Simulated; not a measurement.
Short convergence ladders for Y₂CN₂O₂ (P-3m1, 7 atoms in the cell)

```
Y2C(NO)2
1.0
    3.71748     0.00000     0.00000
   -1.85874     3.21944     0.00000
    0.00000     0.00000     8.20970
Y C N O
2 1 2 2
Direct
  0.33333   0.66667   0.67752
  0.66667   0.33333   0.32248
  0.00000   0.00000   0.00000
  0.00000   0.00000   0.15015
  0.00000   0.00000   0.84985
  0.33333   0.66667   0.39666
  0.66667   0.33333   0.60334
```

Base method: LDA (PW92), default PAW files made with PBE (plane waves).

Base settings: basis.ecutwfc = 420 eV; kpoints.mp_grid.grid = 8 8 3; hamiltonian.xc = lda; hamiltonian.pseudopotentials = {kind: paw} (the program's default PAW files); scf.occupations.method = fermi_dirac; scf.occupations.width = 0.01 eV.

Core times come from one kind of shared machine, to one figure; runs under 30 s give none.

**Zone-centre phonons against the cutoff**

In this ladder: scf.occupations.method = fixed; scf.occupations.width = default; phonons.method = dfpt; phonons.dielectric = true; phonons.rigid_motions = translations.

The mesh stays at the base's, so the ladder's end is converged at best in this setting alone.

Frequencies are those of the unrelaxed cell, without the LO-TO term of polar crystals.

Only quantities that move along the ladder and can be compared are tabulated.

ε∞ and Born charges come from denser meshes that the program picks itself.

| basis.ecutwfc | highest zone-centre frequency (cm⁻¹) | lowest optical frequency (cm⁻¹) | largest Born charge (mean of the diagonal) (e) | core time / last (rough) |
|---|---|---|---|---|
| 210 eV | 1876.9 | 124.3 | 3.883 | 0.5 |
| 295 eV | 2061.0 | 118.7 | 3.821 | 0.6 |
| 420 eV | 2090.5 | 122.1 | 3.826 | 0.8 |
| 505 eV | 2090.2 | 122.1 | 3.826 | 1 |

Coarsest basis.ecutwfc that holds the largest Born charge (mean of the diagonal) within 0.05 e of the last step, with all finer ones: 295 eV; the step before is off by 0.057 e.

Coarsest basis.ecutwfc that holds the highest zone-centre frequency within 1 cm⁻¹ of the last step, with all finer ones: 420 eV; the step before is off by 29 cm⁻¹.

Coarsest basis.ecutwfc that holds the lowest optical frequency within 1 cm⁻¹ of the last step, with all finer ones: 420 eV; the step before is off by 3.4 cm⁻¹.

**The force threshold of a relaxation**

On Y2CN2O2 (P3m1, 7 atoms in the cell): one atom moved by 0.15 angstrom.

In this ladder: relax = atoms.

The mesh stays at the base's, so the ladder's end is converged at best in this setting alone.

Only quantities that move along the ladder and can be compared are tabulated.

| relax.f_tol | largest force left (eV/Å) | relaxation steps |
|---|---|---|
| 0.2 eV/Å | 0.0078 | 5 |
| 0.05 eV/Å | 0.0016 | 6 |
| 0.02 eV/Å | 0.0187 | 6 |
| 0.005 eV/Å | 0.0005 | 7 |
| 0.001 eV/Å | 0.0006 | 8 |

The threshold only caps the largest force left. The force left need not fall steadily, since the runs don't all follow the same path: at 0.05 and 0.02 eV/Å both take 6 steps, yet they end with 0.0016 and 0.0187 eV/Å.

**The dielectric constant against the mesh**

In this ladder: scf.occupations.method = fixed; scf.occupations.width = default; dielectric = true; dielectric.field_mesh = kpoints.

Only quantities that move along the ladder and can be compared are tabulated.

| kpoints.mp_grid.grid | mean ε∞ | core time / last (rough) |
|---|---|---|
| 3 3 1 | 3.857 | – |
| 5 5 2 | 4.084 | 0.04 |
| 8 8 3 | 4.100 | 0.1 |
| 15 15 6 | 4.101 | 1 |

Coarsest kpoints.mp_grid.grid that holds the mean ε∞ within 0.2 of the last step, with all finer ones: 5 5 2, at about 0.04 of the last step's time; the step before is off by 0.24.

On the base run: the starting cell comes from a database of computed structures (which also holds hypothetical and non-ambient phases and stackings), without a prior relaxation at this level. Its lattice was rescaled by up to half a per cent. In the base run, with a pressure of about -7 GPa the cell is away from its equilibrium volume at this level.

Keys are those of the program.
